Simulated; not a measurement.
How far to go with the k-point mesh: Ta3Re (I4mm, 4 atoms in the cell)

```
CELL_PARAMETERS angstrom
      0.00000     3.25370     3.25370
      3.25370     0.00000     3.25370
      3.25370     3.25370     0.00000
ATOMIC_POSITIONS crystal
  Ta 0.25000 0.25000 0.25000
  Ta 0.75000 0.75000 0.75000
  Ta 0.50768 0.50768 0.49232
  Re 0.00000 0.00000 0.00000
```

Method: PBEsol, default PAW files made with PBE (plane waves).

Base settings: basis.ecutwfc = 420 eV; kpoints.mp_grid.grid = 9 9 9; hamiltonian.xc = pbesol; hamiltonian.pseudopotentials = {kind: paw} (the program's default PAW files); scf.occupations.method = fermi_dirac; scf.occupations.width = 0.1 eV.

The second cell is the first with its lattice scaled by 0.98.

Only quantities that move along the ladder and can be compared are tabulated.

The count of work is k-points × plane waves × bands × iterations; it is no time. 

The starting cell comes from a database of computed structures (which also holds hypothetical and non-ambient phases and stackings), without a prior relaxation at this level. Its lattice was rescaled by up to half a per cent. One atom was moved a little off its site on purpose. Spin polarisation is off. In the base run, with a pressure of about -8 GPa the cell is away from its equilibrium volume at this level. The program's pressure includes its estimate of the finite-basis (Pulay) stress.

Steps (kpoints.mp_grid.grid): 2 2 2; 3 3 3; 4 4 4; 5 5 5; 6 6 6; 7 7 7; 8 8 8; 9 9 9; 10 10 10; 11 11 11; 13 13 13; 14 14 14; 17 17 17; 19 19 19; 21 21 21; 23 23 23; 26 26 26; 29 29 29.

### Question
What is the coarsest kpoints.mp_grid.grid that holds the energy of the compressed cell less the first within 2 meV/atom of the last step, with all finer ones?

### Answer
6 6 6, at 0.017 of the last step's count of work; the step before is off by 2.3 meV/atom.

### Question
What is the coarsest kpoints.mp_grid.grid that holds the pressure within 0.5 GPa of the last step, with all finer ones?

### Answer
5 5 5, at 0.010 of the last step's count of work; the step before is off by 1.1 GPa.

### Question
What is the coarsest kpoints.mp_grid.grid that holds the forces within 0.01 eV/Å of the last step, with all finer ones?

### Answer
9 9 9, at 0.042 of the last step's count of work; the step before is off by 0.013 eV/Å.

| kpoints.mp_grid.grid | free energy less the last step's (meV/atom) | energy of the compressed cell less the first (meV/atom) | pressure (GPa) | largest difference of a force vector from the last step's (eV/Å) | count of work / last |
|---|---|---|---|---|---|
| 2 2 2 | -301.09 | -71.98 | -17.76 | 0.308 | 0.0022 |
| 3 3 3 | 39.22 | -4.14 | -7.93 | 0.105 | 0.0033 |
| 4 4 4 | 3.11 | 1.13 | -7.12 | 0.043 | 0.0072 |
| 5 5 5 | 2.63 | -4.15 | -7.91 | 0.060 | 0.010 |
| 6 6 6 | -3.58 | -6.65 | -8.28 | 0.023 | 0.017 |
| 7 7 7 | -0.62 | -7.44 | -8.33 | 0.020 | 0.022 |
| 8 8 8 | 0.25 | -6.84 | -8.21 | 0.013 | 0.033 |
| 9 9 9 | 0.27 | -6.19 | -8.12 | 0.004 | 0.042 |
| 10 10 10 | -0.36 | -6.47 | -8.18 | 0.008 | 0.057 |
| 11 11 11 | 0.17 | -6.45 | -8.17 | 0.001 | 0.070 |
| 13 13 13 | -0.04 | -6.48 | -8.18 | 0.002 | 0.11 |
| 14 14 14 | 0.02 | -6.50 | -8.17 | 0.001 | 0.14 |
| 17 17 17 | -0.01 | -6.50 | -8.18 | 0.000 | 0.23 |
| 19 19 19 | 0.00 | -6.50 | -8.18 | 0.000 | 0.31 |
| 21 21 21 | 0.00 | -6.50 | -8.18 | 0.000 | 0.40 |
| 23 23 23 | 0.00 | -6.49 | -8.18 | 0.000 | 0.52 |
| 26 26 26 | 0.00 | -6.50 | -8.18 | 0.000 | 0.74 |
| 29 29 29 | 0.00 | -6.50 | -8.18 | 0.000 | 1.0 |

The energy difference between the two cells stays within 1 meV/atom of the last step's from 6 6 6 on, the total only from 7 7 7 on. Yet the mesh error doesn't reliably cancel between the cells: at 4 4 4 and 7 7 7 the difference is further off than the total.

Keys are those of the program.
